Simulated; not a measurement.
Rutile NiF2 was calculated with HSE06 (plane waves, PAW).

Run with plane-wave cutoff 460 eV, 6×6×8 k mesh (along the axes of the cell as run), Fermi–Dirac smearing 0.01 eV, spin-polarised with parallel moments, scalar-relativistic PAW data made under PBE.

Cell (relaxed at this level):

```
CELL_PARAMETERS angstrom
      4.67612     0.00000     0.00000
      0.00000     4.67612     0.00000
      0.00000     0.00000     3.09207
ATOMIC_POSITIONS crystal
  Ni 0.00000 0.00000 0.00000
  Ni 0.50000 0.50000 0.50000
  F  0.30421 0.30421 0.00000
  F  0.80421 0.19579 0.50000
  F  0.19579 0.80421 0.50000
  F  0.69579 0.69579 0.00000
```
Starting moments (μB, in the order of the record's atoms Ni Ni F F F F): 2.0 2.0 0.0 0.0 0.0 0.0.

### Question
Give the computed band gap.

### Answer

* **band gap**: 5.49 eV (on the SCF k mesh) (direct)

Note: the magnetic order was assumed, not searched for or taken from measurement.

Computed values are for the static lattice.

Computing time: around 80 core-minutes (rough).
